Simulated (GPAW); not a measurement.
A series of runs on Ti3Al (P6_3/mmc, 8 atoms in the cell)

```xyz
8
Lattice="5.6902 0.0000 0.0000 -2.8451 4.9279 0.0000 0.0000 0.0000 4.5842" Properties=species:S:1:pos:R:3 pbc="T T T"
Ti     2.8451     3.2514     1.1461
Ti     0.0000     1.6765     3.4382
Ti    -1.3933     4.0896     3.4382
Ti     4.2384     0.8382     1.1461
Ti     1.4519     0.8382     1.1461
Ti     1.3933     4.0896     3.4382
Al     0.0000     3.2853     1.1461
Al     2.8451     1.6426     3.4382
```

Base run A: GPAW with LDA (Perdew-Wang 92), GPAW PAW datasets LDA (gpaw-data 1.0.1), self-consistent single point.

Its settings: mode = pw; ecut = 800 eV; xc = LDA; kpts = 4 4 4; mesh shift (steps) = 0.5 0.5 0.5; occupations.name = methfessel-paxton; occupations.width = 0.1 eV; occupations.order = 0; nbands = -14; convergence.density = 1e-05 e/electron; symmetry.symmorphic = false; symmetry.tolerance = 0.0005; maxiter = 120.

The starting cell comes from a database of computed structures (which also holds hypothetical and non-ambient phases and stackings), without a prior relaxation at this level. Its lattice was rescaled by a random factor within 2.5 % of one. Spin polarisation is off. Ti3Al is a metal: any gap on the mesh listed below is an artefact of the coarse k-point mesh, not a band gap. In the base run, with a pressure of -3.50 GPa the cell is away from its equilibrium volume at this level.

A dash stands where there is no value to compare (another energy zero or no entropy term, no result, no spin, no clean gap, or a mesh too coarse for one). 

Run A gave: pressure (GPa) -3.50; largest force (eV/Å) 0.016.

Runs:
- B: xc: LDA → PBE; nbands: -14 → -6; convergence.bands: default → -4; potentials: GPAW PAW datasets PBE (gpaw-data 1.0.1) [PBE]
- C: xc: LDA → PBEsol; nbands: -14 → -6; convergence.bands: default → -4; potentials: GPAW PAW datasets PBEsol (made by gpaw-setup) [PBEsol]
- D: xc: LDA → RPBE; nbands: -14 → -6; convergence.bands: default → -4; potentials: GPAW PAW datasets RPBE (gpaw-data 1.0.1) [RPBE]
- E: xc: LDA → revPBE; nbands: -14 → -6; convergence.bands: default → -4; potentials: GPAW PAW datasets revPBE (gpaw-data 1.0.1) [revPBE]
- F: xc: LDA → BLYP; nbands: -14 → -6; convergence.bands: default → -4; potentials: GPAW PAW datasets BLYP (made by gpaw-setup) [BLYP]
- G: xc: LDA → PW91; nbands: -14 → -6; convergence.bands: default → -4; potentials: GPAW PAW datasets PW91 (made by gpaw-setup) [PW91]
- H: xc: LDA → vdW-DF2 (libvdwxc); nbands: -14 → -6; convergence.bands: default → -4; potentials: GPAW PAW datasets PBE (gpaw-data 1.0.1) [vdW-DF2]
- I: xc: LDA → vdW-DF-cx (libvdwxc); nbands: -14 → -6; convergence.bands: default → -4; potentials: GPAW PAW datasets PBE (gpaw-data 1.0.1) [vdW-DF-cx]

What does run B change against A?

The pressure goes from -3.50 to 4.80 GPa and the largest force goes from 0.016 to 0.007 eV/Å.

What does run D change against A?

The pressure goes from -3.50 to 7.98 GPa and the largest force goes from 0.016 to 0.002 eV/Å.

What does run H change against A?

The pressure goes from -3.50 to 8.92 GPa and the largest force goes from 0.016 to 0.001 eV/Å.

```json
[
 {"run": "A", "pressure (GPa)": "-3.50", "largest force (eV/Å)": "0.016", "gap on the mesh (eV)": "–"},
 {"run": "B", "pressure (GPa)": "4.80", "largest force (eV/Å)": "0.007", "gap on the mesh (eV)": "0.202"},
 {"run": "C", "pressure (GPa)": "0.70", "largest force (eV/Å)": "0.022", "gap on the mesh (eV)": "0.198"},
 {"run": "D", "pressure (GPa)": "7.98", "largest force (eV/Å)": "0.002", "gap on the mesh (eV)": "0.204"},
 {"run": "E", "pressure (GPa)": "7.16", "largest force (eV/Å)": "0.005", "gap on the mesh (eV)": "0.205"},
 {"run": "F", "pressure (GPa)": "7.54", "largest force (eV/Å)": "0.003", "gap on the mesh (eV)": "0.200"},
 {"run": "G", "pressure (GPa)": "4.16", "largest force (eV/Å)": "0.013", "gap on the mesh (eV)": "0.201"},
 {"run": "H", "pressure (GPa)": "8.92", "largest force (eV/Å)": "0.001", "gap on the mesh (eV)": "0.205"},
 {"run": "I", "pressure (GPa)": "2.63", "largest force (eV/Å)": "0.044", "gap on the mesh (eV)": "0.205"}
]
```
